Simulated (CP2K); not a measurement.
CP2K run on the (001) slab of Na (cut from a parent of space group no. 229; 6 atoms in the cell): self-consistent single point.

Method of the run: LDA (Pade form), GPW, DZVP-MOLOPT-SR-GTH basis, GTH-PADE potentials (GTH_POTENTIALS) run with CP2K.

```
Na
1.0
    4.14872     0.00000     0.00000
    0.00000     4.14872     0.00000
    0.00000     0.00000    26.52010
Na
6
Cartesian
  0.00000   0.00000  10.10400
  2.07436   2.07436   8.00000
  0.00000   0.00000  14.31210
  2.07436   2.07436  12.20810
  0.00000   0.00000  18.52010
  2.07436   2.07436  16.41610
```

Reference input (self-consistent single point, DFT PBE, GPW, DZVP-MOLOPT-SR-GTH basis, GTH-PBE potentials (GTH_POTENTIALS)): CUTOFF = 950 Ry; REL_CUTOFF = 40 Ry; SMEAR/METHOD = GAUSSIAN; SIGMA = 0.272 eV; KPOINTS/SCHEME = MONKHORST-PACK 5 5 1; XC_FUNCTIONAL = PBE; Na/BASIS_SET = DZVP-MOLOPT-SR-GTH-q9; Na/POTENTIAL = GTH-PBE-q9; METHOD = GPW; EPS_DEFAULT = 1e-11; NGRIDS = 5; SCF_GUESS = ATOMIC. This run's input differs from it in these lines:

```diff
@@ -42,3 +42,3 @@
     &XC
-      &XC_FUNCTIONAL PBE
+      &XC_FUNCTIONAL PADE
       &END XC_FUNCTIONAL
@@ -77,3 +77,3 @@
       BASIS_SET DZVP-MOLOPT-SR-GTH-q9
-      POTENTIAL GTH-PBE-q9
+      POTENTIAL GTH-PADE-q9
     &END KIND
```

Output, abridged:

```
 SCF WAVEFUNCTION OPTIMIZATION

  Step     Update method      Time    Convergence         Total energy    Change
     1 NoMix/Diag. 0.30E+00      -     0.71164781      -286.4122771587 -2.86E+02
     2 Broy./Diag. 0.30E+00      -     0.04016892      -285.5816524343  8.31E-01
     3 Broy./Diag. 0.30E+00      -     0.04167870      -286.0759710553 -4.94E-01
     4 Broy./Diag. 0.30E+00      -     0.00617822      -286.2987863390 -2.23E-01
     5 Broy./Diag. 0.30E+00      -     0.00174405      -286.3294421769 -3.07E-02
     6 Broy./Diag. 0.30E+00      -     0.00207289      -286.3063344731  2.31E-02
   [... 10 lines left out ...]
    17 Broy./Diag. 0.30E+00      -     0.00000182      -286.3076859228 -6.53E-06
    18 Broy./Diag. 0.30E+00      -     0.00000015      -286.3076847084  1.21E-06
    19 Broy./Diag. 0.30E+00      -     0.00000021      -286.3076823464  2.36E-06
    20 Broy./Diag. 0.30E+00      -     0.00000001      -286.3076814130  9.33E-07
  *** SCF run converged in    20 steps ***

  Overlap energy of the core charge distribution:               0.00000000000000
  Self energy of the core charge distribution:               -761.65593778947107
  Core Hamiltonian energy:                                    204.28179718760117
  Hartree energy:                                             312.77712188078146
  Exchange-correlation energy:                                -41.70552328568343
  Smearing free energy correction:                             -0.00513940635919
  Fermi energy:                                                -0.02743611792591

  Total energy:                                              -286.30768141299666
  Total energy (extrapolated to sigma->0):                   -286.30511170981708

                     Mulliken Population Analysis

   [... lines left out ...]

 STRESS| Analytical stress tensor [bar]
 STRESS|                        x                   y                   z
 STRESS|      x       -4.29742420868E+03   1.07150547222E-04   3.15541535415E-06
 STRESS|      y        1.07150547222E-04  -4.29742420868E+03   3.15567571372E-06
 STRESS|      z        3.15541535415E-06   3.15567571372E-06   2.23042019128E+02
 STRESS| 1/3 Trace                                            -2.79060213274E+03
```

The run converged in 20 iterations. The largest force is 0.452 eV/Å in the reference run and 0.110 eV/Å here, but both are mostly an artefact of the real-space grid: the forces follow where each layer sits between grid points. The difference is therefore no measure of the functional's effect, and the stress should be checked on a finer grid too.

The starting cell comes from a database of computed structures (which also holds hypothetical and non-ambient phases and stackings), without a prior relaxation at this level. The slab is cut from that crystal, and its faces are unrelaxed. Its lattice was rescaled in the plane by a random factor within 2.5 % of one. Values carry the incompleteness of an atom-centred basis.

Cost on one core of a shared machine: roughly 60 s.
